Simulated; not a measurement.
The reference is KCl in the rock salt structure (space group Fm-3m, No. 225).

```
KCl
1.0
    0.00000     3.19072     3.19072
    3.19072     0.00000     3.19072
    3.19072     3.19072     0.00000
K Cl
1 1
Direct
  0.00000   0.00000   0.00000
  0.50000   0.50000   0.50000
```

Cartesian axes are those of the cell as printed.

Computed with Kohn–Sham DFT with the PBE functional, run with PAW and 420 eV plane waves, no spin-orbit coupling.

Base values:

* **Pressure**: 0.00 GPa
* **Valence-band top at Γ**: 0.00, 0.00, 0.00 eV

Now apply this change: biaxial strain +3.00 %, plane normal [001], relaxed out of plane (Cartesian); in-plane vectors clamped, the third vector and the atoms free.

### Question
Predict the new ratio −ε⊥/ε∥.

### Answer
The ratio −ε⊥/ε∥ amounts to 0.34.

### Question
How does this affect the energy relative to the base?

### Answer
The energy increases by 6.4 meV/atom.

### Question
Predict the new pressure.

### Answer
The pressure (mean of the normal stresses, compression positive) goes from zero to -0.64 GPa.

### Question
How does this affect the valence-band top at Γ?

### Answer
The valence-band top at Γ (three highest levels, from the VBM) goes from 0.00, 0.00, 0.00 eV to 0.00, -0.01, -0.01 eV.

The levels and masses belong to the bands next to the band gap. No phonon test of stability was made.
